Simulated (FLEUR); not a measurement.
**Several settings converged on Sn (Im-3m, 1 atom in the cell)**

```xyz
1
Lattice="-1.8890 1.8890 1.8890 1.8890 -1.8890 1.8890 1.8890 1.8890 -1.8890" Properties=species:S:1:pos:R:3 pbc="T T T"
Sn     0.0000     0.0000     0.0000
```

Base method: LDA (Perdew-Zunger), all-electron FLAPW (FLEUR), scalar-relativistic valence run with FLEUR.

Base settings: Kmax = 3.8 1/bohr; GmaxXC = 15.2 1/bohr; xcFunctional = pz; jspins = 1; l_soc = F; mode = hist; fermiSmearingEnergy = 0.00367493 Htr; mesh (inpgen div1-3) = 8 8 8; inpgen gamma flag = true; Gmax = 15.2 1/bohr.

Core times come from one kind of shared machine, to one figure; runs under 30 s give none.

**The width of Fermi-Dirac smearing**

In this ladder: kpt_div = 13 13 13; kpt_gamma = false.

Narrow widths need finer meshes than wide ones, so the last steps can hold mesh noise.

Only quantities that move along the ladder and can be compared are tabulated; pressure and forces are left out, as mesh noise rules them at narrow widths.

| fermiSmearingEnergy | free energy less the last step's (meV/atom) | energy extrapolated to zero width less the last step's (meV/atom) |
|---|---|---|
| 0.0367493 Htr | -919.28 | -22.71 |
| 0.0183747 Htr | -227.80 | -4.52 |
| 0.0110248 Htr | -77.18 | -2.92 |
| 0.00734986 Htr | -29.71 | -2.18 |
| 0.00367493 Htr | 0.00 | 0.00 |

Widest fermiSmearingEnergy that holds the energy extrapolated to zero width within 2 meV/atom: not settled: the last two steps still differ by 2.2 meV/atom, over half the tolerance, so the ladder does not show it.

Widest fermiSmearingEnergy that holds the free energy within 5 meV/atom: not settled: the last two steps still differ by 30 meV/atom, over half the tolerance, so the ladder does not show it.

The extrapolation to zero width removes most of the smearing's effect on the energy.

**The width of Gaussian smearing**

In this ladder: mode = gauss; kpt_div = 13 13 13; kpt_gamma = false.

Narrow widths need finer meshes than wide ones, so the last steps can hold mesh noise.

Only quantities that move along the ladder and can be compared are tabulated; pressure and forces are left out, as mesh noise rules them at narrow widths.

| fermiSmearingEnergy | total energy (no entropy term) less the last step's (meV/atom) |
|---|---|
| 0.0367493 Htr | 139.16 |
| 0.0183747 Htr | 32.06 |
| 0.0110248 Htr | 12.07 |
| 0.00734986 Htr | 6.19 |
| 0.00367493 Htr | 1.18 |
| 0.00183747 Htr | 0.00 |

Widest fermiSmearingEnergy that holds the total energy (no entropy term) within 5 meV/atom of the last step, with all finer ones: 0.00367493 Htr; the step before is off by 6.2 meV/atom.

**The mesh under tetrahedron occupations**

In this ladder: mode = tetra; fermiSmearingEnergy = 0.0001 Htr.

Only quantities that move along the ladder and can be compared are tabulated.

```csv
kpt_div,free energy less the last step's (meV/atom),core time / last (rough)
5 5 5,624.31,–
6 6 6,424.19,–
8 8 8,244.50,–
10 10 10,163.37,–
12 12 12,108.14,0.1
15 15 15,63.68,0.2
18 18 18,37.46,0.3
23 23 23,14.12,0.3
29 29 29,0.00,1
```

Coarsest kpt_div that holds the free energy within 5 meV/atom: not settled: the last two steps still differ by 14 meV/atom, over half the tolerance, so the ladder does not show it.

On the base run: the starting cell comes from a database of computed structures (which also holds hypothetical and non-ambient phases and stackings), without a prior relaxation at this level. Its lattice was rescaled by up to half a per cent. Values depend on the basis (sphere radii, cutoffs, local orbitals), which need not be converged.

Left out of this page: 3 runs of the series outside the window shown, repeating another row's setting, or not comparable.
